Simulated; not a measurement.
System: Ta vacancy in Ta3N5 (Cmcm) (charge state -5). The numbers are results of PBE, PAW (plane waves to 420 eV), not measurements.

Cell of 96 host sites held at the relaxed PBE lattice; the Γ point alone; Fermi-Dirac width 0.01 eV, spin-restricted; finite-size errors left in. Energies are static. Spin-orbit coupling is left out. The charge state is imposed; whether it is stable for some Fermi level was not computed. Forms of the defect that were not tried may lie lower.

Barriers: single points on a 2×2×2 k-point mesh shifted by half a step at the bands' geometries (they differ from the bands' own by up to 0.24 eV, and are uncertain by about as much).

Relaxed starting cell (atoms counted from 1):

```yaml
crystal:
  lattice:
    - [11.70456, 0.00000, 0.00000]
    - [0.00000, 10.30543, 0.00000]
    - [0.00000, 0.00000, 10.33935]
  atoms:
    - { symbol: Ta, position: [0.50025, 0.29859, 0.24970] }
    - { symbol: Ta, position: [0.83273, 0.29860, 0.24968] }
    - { symbol: Ta, position: [0.00306, 0.19609, 0.74970] }
    - { symbol: Ta, position: [0.32993, 0.19608, 0.74966] }
    - { symbol: Ta, position: [0.66649, 0.20056, 0.74968] }
    - { symbol: Ta, position: [0.00490, 0.13775, 0.43118] }
    - { symbol: Ta, position: [0.32810, 0.13776, 0.43117] }
    - { symbol: Ta, position: [0.66650, 0.13444, 0.44055] }
    - { symbol: Ta, position: [0.16649, 0.36677, 0.54409] }
    - { symbol: Ta, position: [0.49859, 0.36329, 0.55993] }
    - { symbol: Ta, position: [0.83442, 0.36328, 0.55989] }
    - { symbol: Ta, position: [0.16649, 0.36675, 0.95523] }
    - { symbol: Ta, position: [0.49858, 0.36328, 0.93947] }
    - { symbol: Ta, position: [0.83438, 0.36329, 0.93943] }
    - { symbol: Ta, position: [0.00491, 0.13776, 0.06818] }
    - { symbol: Ta, position: [0.32810, 0.13776, 0.06815] }
    - { symbol: Ta, position: [0.66651, 0.13444, 0.05882] }
    - { symbol: N, position: [0.16635, 0.45829, 0.38525] }
    - { symbol: N, position: [0.49985, 0.45227, 0.38018] }
    - { symbol: N, position: [0.83325, 0.45227, 0.38017] }
    - { symbol: N, position: [0.99225, 0.04686, 0.61969] }
    - { symbol: N, position: [0.34069, 0.04684, 0.61972] }
    - { symbol: N, position: [0.66657, 0.04664, 0.61968] }
    - { symbol: N, position: [0.99226, 0.04684, 0.87964] }
    - { symbol: N, position: [0.34078, 0.04686, 0.87965] }
    - { symbol: N, position: [0.66642, 0.04665, 0.87970] }
    - { symbol: N, position: [0.16661, 0.45827, 0.11408] }
    - { symbol: N, position: [0.49977, 0.45227, 0.11920] }
    - { symbol: N, position: [0.83311, 0.45227, 0.11918] }
    - { symbol: N, position: [0.99998, 0.31027, 0.57255] }
    - { symbol: N, position: [0.33303, 0.31021, 0.57248] }
    - { symbol: N, position: [0.66650, 0.31128, 0.57736] }
    - { symbol: N, position: [0.16650, 0.17687, 0.44452] }
    - { symbol: N, position: [0.50298, 0.19424, 0.43287] }
    - { symbol: N, position: [0.83003, 0.19427, 0.43286] }
    - { symbol: N, position: [0.16649, 0.17686, 0.05481] }
    - { symbol: N, position: [0.50297, 0.19427, 0.06651] }
    - { symbol: N, position: [0.83001, 0.19426, 0.06649] }
    - { symbol: N, position: [0.99995, 0.31023, 0.92686] }
    - { symbol: N, position: [0.33302, 0.31027, 0.92684] }
    - { symbol: N, position: [0.66648, 0.31128, 0.92200] }
    - { symbol: N, position: [0.16650, 0.24492, 0.74969] }
    - { symbol: N, position: [0.49975, 0.26260, 0.74968] }
    - { symbol: N, position: [0.83323, 0.26259, 0.74968] }
    - { symbol: N, position: [0.98431, 0.21551, 0.24967] }
    - { symbol: N, position: [0.34869, 0.21549, 0.24968] }
    - { symbol: N, position: [0.66650, 0.23073, 0.24969] }
    - { symbol: Ta, position: [0.00114, 0.80218, 0.24967] }
    - { symbol: Ta, position: [0.33186, 0.80218, 0.24967] }
    - { symbol: Ta, position: [0.66650, 0.80149, 0.24970] }
    - { symbol: Ta, position: [0.16649, 0.69540, 0.74967] }
    - { symbol: Ta, position: [0.49880, 0.69669, 0.74968] }
    - { symbol: Ta, position: [0.83418, 0.69668, 0.74967] }
    - { symbol: Ta, position: [0.16647, 0.63151, 0.44137] }
    - { symbol: Ta, position: [0.49902, 0.63187, 0.43937] }
    - { symbol: Ta, position: [0.83395, 0.63188, 0.43938] }
    - { symbol: Ta, position: [0.99968, 0.87084, 0.56030] }
    - { symbol: Ta, position: [0.33331, 0.87085, 0.56027] }
    - { symbol: Ta, position: [0.66649, 0.86678, 0.56066] }
    - { symbol: Ta, position: [0.99968, 0.87084, 0.93908] }
    - { symbol: Ta, position: [0.33331, 0.87084, 0.93907] }
    - { symbol: Ta, position: [0.66650, 0.86679, 0.93872] }
    - { symbol: Ta, position: [0.16652, 0.63149, 0.05797] }
    - { symbol: Ta, position: [0.49905, 0.63187, 0.05998] }
    - { symbol: Ta, position: [0.83396, 0.63187, 0.05999] }
    - { symbol: N, position: [0.99979, 0.95158, 0.38156] }
    - { symbol: N, position: [0.33324, 0.95156, 0.38156] }
    - { symbol: N, position: [0.66644, 0.95268, 0.38180] }
    - { symbol: N, position: [0.16661, 0.54758, 0.62143] }
    - { symbol: N, position: [0.50014, 0.54718, 0.61785] }
    - { symbol: N, position: [0.83276, 0.54718, 0.61784] }
    - { symbol: N, position: [0.16639, 0.54757, 0.87791] }
    - { symbol: N, position: [0.50024, 0.54718, 0.88152] }
    - { symbol: N, position: [0.83284, 0.54719, 0.88151] }
    - { symbol: N, position: [0.99980, 0.95156, 0.11779] }
    - { symbol: N, position: [0.33317, 0.95157, 0.11778] }
    - { symbol: N, position: [0.66659, 0.95269, 0.11758] }
    - { symbol: N, position: [0.16649, 0.81547, 0.57508] }
    - { symbol: N, position: [0.50041, 0.80974, 0.57384] }
    - { symbol: N, position: [0.83256, 0.80973, 0.57383] }
    - { symbol: N, position: [0.99879, 0.68845, 0.42420] }
    - { symbol: N, position: [0.33417, 0.68839, 0.42416] }
    - { symbol: N, position: [0.66649, 0.68944, 0.42473] }
    - { symbol: N, position: [0.99881, 0.68839, 0.07518] }
    - { symbol: N, position: [0.33420, 0.68843, 0.07516] }
    - { symbol: N, position: [0.66650, 0.68947, 0.07463] }
    - { symbol: N, position: [0.16650, 0.81547, 0.92426] }
    - { symbol: N, position: [0.50043, 0.80974, 0.92552] }
    - { symbol: N, position: [0.83258, 0.80974, 0.92551] }
    - { symbol: N, position: [0.99893, 0.75745, 0.74966] }
    - { symbol: N, position: [0.33405, 0.75742, 0.74968] }
    - { symbol: N, position: [0.66650, 0.75977, 0.74967] }
    - { symbol: N, position: [0.16649, 0.74562, 0.24968] }
    - { symbol: N, position: [0.50050, 0.74106, 0.24968] }
    - { symbol: N, position: [0.83249, 0.74104, 0.24968] }
```
Cell charge -5.

End state 1 differs by these moves (Å; atoms that move under 0.08 Å are left out):

```json
[
 {"atom": "2", "element": "Ta", "Δx": "0.06", "Δy": "0.01", "Δz": "-0.07"},
 {"atom": "3", "element": "Ta", "Δx": "-0.04", "Δy": "-0.03", "Δz": "0.07"},
 {"atom": "6", "element": "Ta", "Δx": "-0.06", "Δy": "-0.05", "Δz": "0.02"},
 {"atom": "7", "element": "Ta", "Δx": "0.06", "Δy": "-0.04", "Δz": "0.06"},
 {"atom": "9", "element": "Ta", "Δx": "-0.02", "Δy": "-0.01", "Δz": "0.15"},
 {"atom": "12", "element": "Ta", "Δx": "-0.04", "Δy": "-0.09", "Δz": "-0.12"},
 {"atom": "15", "element": "Ta", "Δx": "1.84", "Δy": "1.66", "Δz": "1.81"},
 {"atom": "16", "element": "Ta", "Δx": "0.03", "Δy": "0.00", "Δz": "-0.08"},
 {"atom": "18", "element": "N", "Δx": "0.07", "Δy": "-0.06", "Δz": "-0.05"},
 {"atom": "21", "element": "N", "Δx": "0.09", "Δy": "0.02", "Δz": "-0.10"},
 {"atom": "22", "element": "N", "Δx": "-0.08", "Δy": "-0.01", "Δz": "-0.02"},
 {"atom": "24", "element": "N", "Δx": "0.09", "Δy": "-0.02", "Δz": "-0.18"},
 {"atom": "33", "element": "N", "Δx": "0.02", "Δy": "0.10", "Δz": "-0.21"},
 {"atom": "35", "element": "N", "Δx": "0.02", "Δy": "-0.08", "Δz": "-0.09"},
 {"atom": "36", "element": "N", "Δx": "0.08", "Δy": "0.27", "Δz": "0.18"},
 {"atom": "38", "element": "N", "Δx": "-0.05", "Δy": "0.09", "Δz": "0.06"},
 {"atom": "39", "element": "N", "Δx": "0.00", "Δy": "0.22", "Δz": "-0.21"},
 {"atom": "42", "element": "N", "Δx": "0.02", "Δy": "0.11", "Δz": "-0.03"},
 {"atom": "45", "element": "N", "Δx": "0.18", "Δy": "0.45", "Δz": "0.18"},
 {"atom": "46", "element": "N", "Δx": "-0.15", "Δy": "0.21", "Δz": "0.03"},
 {"atom": "48", "element": "Ta", "Δx": "-0.02", "Δy": "0.04", "Δz": "-0.08"},
 {"atom": "60", "element": "Ta", "Δx": "0.00", "Δy": "0.12", "Δz": "0.05"},
 {"atom": "72", "element": "N", "Δx": "0.08", "Δy": "0.00", "Δz": "0.04"},
 {"atom": "75", "element": "N", "Δx": "0.00", "Δy": "-0.13", "Δz": "0.00"},
 {"atom": "81", "element": "N", "Δx": "0.01", "Δy": "-0.06", "Δz": "0.07"},
 {"atom": "84", "element": "N", "Δx": "0.01", "Δy": "-0.16", "Δz": "0.02"}
]
```

Give the forward and backward barriers to end state 1 at the level PBE, PAW.

forward 3.98 eV, backward 3.59 eV; at the saddle point atom 15 has neighbours N at 1.84, 2 N at 1.96, N at 2.14 Å. The saddle point's order was not checked.
